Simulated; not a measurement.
## SiS₂ (space group Ibam, No. 72; made of chains)

```cif
data_S4Si2
_chemical_formula_sum 'S4 Si2'
_space_group_name_H-M_alt 'P 1'
_space_group_IT_number 1
_cell_length_a 6.99302
_cell_length_b 6.99302
_cell_length_c 6.99302
_cell_angle_alpha 125.851
_cell_angle_beta 74.581
_cell_angle_gamma 132.859
loop_
_space_group_symop_operation_xyz
  'x, y, z'
loop_
_atom_site_label
_atom_site_type_symbol
_atom_site_fract_x
_atom_site_fract_y
_atom_site_fract_z
_atom_site_occupancy
S1 S 0.89640 0.81848 0.71488 1
S2 S 0.39640 0.68152 0.07792 1
S3 S 0.60360 0.31848 0.92208 1
S4 S 0.10360 0.18152 0.28512 1
Si1 Si 0.75000 0.75000 0.00000 1
Si2 Si 0.25000 0.25000 0.00000 1
```

The values are results of an electronic-structure code, PBE, PAW, cutoff 420 eV, spin-orbit coupling left out, not measurements. k-mesh 8×8×8 (Γ-centred); smearing 0.05 eV (Fermi–Dirac).

The volume per atom comes out as 33.01 Å³. The density comes out as 1.55 g/cm³ and the band gap is 3.10 eV, indirect, Σ₀–Γ (near Σ₀) → G₀–X (25 % along). The electron mass comes out as 1.3 mₑ along a, 1.5 mₑ along b, 0.80 mₑ along c and the total energy comes out as -813.992 eV/atom (σ→0; compares only within this code and set-up).

The directions a, b and c are the axes of the conventional orthorhombic cell (6.37, 11.13 and 5.59 Å), not those of the primitive cell above. Masses are band curvatures over ±0.01 Å⁻¹ around the edge. No phonon test of stability was made. No dispersion term is included, though the crystal is made of layers, chains or molecules, so its spacings can come out too wide.
